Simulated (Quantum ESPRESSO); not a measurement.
**Sensitivity of a calculation on GaS (P6_3/mmc, 8 atoms in the cell) to its settings**

```
GaS
1.0
    3.58500     0.00000     0.00000
   -1.79250     3.10470     0.00000
    0.00000     0.00000    15.50000
Ga S
4 4
Direct
  0.33333   0.66667   0.17000
  0.66667   0.33333   0.67000
  0.33333   0.66667   0.33000
  0.66667   0.33333   0.83000
  0.33333   0.66667   0.60000
  0.66667   0.33333   0.10000
  0.33333   0.66667   0.90000
  0.66667   0.33333   0.40000
```

Base run A: LDA (PZ), GBRV 1.5 ultrasoft (LDA) pseudopotentials run with Quantum ESPRESSO, self-consistent single point.

Its settings: ecutwfc = 50 Ry; ecutrho = 250 Ry; occupations = smearing; smearing = marzari-vanderbilt; degauss = 0.0099958 Ry; potentials = {Ga: ga_lda_v1.4.uspp.F.UPF, S: s_lda_v1.4.uspp.F.UPF}; K_POINTS = automatic 6 6 2 0 0 0; conv_thr = 1e-10 Ry; mixing_beta = 0.3.

The starting cell comes from a database of published, mostly measured structures (it also holds non-ambient and calculated ones), without a prior relaxation at this level.

ΔF is the free energy per atom less that of run A. A dash stands where there is no value to compare (another energy zero or no entropy term, no result, no spin, no clean gap, or a mesh too coarse for one). Absolute energies have different zeros for different potentials, functionals, Hubbard and dispersion terms and are not compared across them.

Run A gave: pressure (GPa) -3.00; largest force (eV/Å) 0.236; gap on the mesh (eV) 1.397; valence electrons 100.

Runs:
- B: conv_thr: 1e-10 Ry → 7.3e-10 Ry
- C: ecutwfc: 50 Ry → 70 Ry; ecutrho: 250 Ry → 420 Ry; pseudopotentials: {Ga: ga_lda_v1.4.uspp.F.UPF, S: s_lda_v1.4.uspp.F.UPF} → {Ga: Ga.pz-dn-rrkjus_psl.1.0.0.UPF, S: S.pz-n-rrkjus_psl.1.0.0.UPF}

What does run C change against A?

The pressure goes from -3.00 to -2.66 GPa, the largest force goes from 0.236 to 0.226 eV/Å and the gap on the mesh goes from 1.397 to 1.380 eV.

```
run  ΔF (meV/atom)  pressure (GPa)  largest force (eV/Å)  gap on the mesh (eV)  valence electrons
---  -------------  --------------  --------------------  --------------------  -----------------
A             0.00           -3.00                 0.236                 1.397                100
B             0.00           -3.00                 0.236                 1.397                100
C                –           -2.66                 0.226                 1.380                 76
```
